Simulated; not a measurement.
The (311) face of diamond can be cut between different planes. Symmetric, stoichiometric slabs relaxed in the 1x1 cell (10.6 Å²): top plane C, 0.81 Å over the next in the ideal cut; top plane C, 0.27 Å over the next in the ideal cut.

Computed with PBE (plane waves to 420 eV, PAW). The cut with the 0.81 Å spacing was run spin-polarised and holds a moment of 2 μB a cell; the one with 0.27 Å was run without spin polarisation.

Q: Put the candidates in order of surface energy, lowest first, for PBE.

A: the cut with an outer spacing of 0.27 Å (5.97 J/m²), the cut with an outer spacing of 0.81 Å (6.54 J/m²)
